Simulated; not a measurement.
Consider a (001) superlattice of 6 layers of BaO and 6 of ScAs (both in the rock salt type), in-plane lattice that of BaO; the cell holds Ba6O6Sc6As6.

Method: PBE (plane waves to 420 eV, PAW). Scalar-relativistic, without spin–orbit coupling. Its k-point mesh 9×9×1, Fermi–Dirac width 0.05 eV.

Question: Predict its period.

Answer: The period is 33.42 Å and the in-plane lattice vector comes out as 3.941 Å. The strain of bulk ScAs held on this lattice, in plane and along the normal comes out as +1.64 %, then -0.57 %.
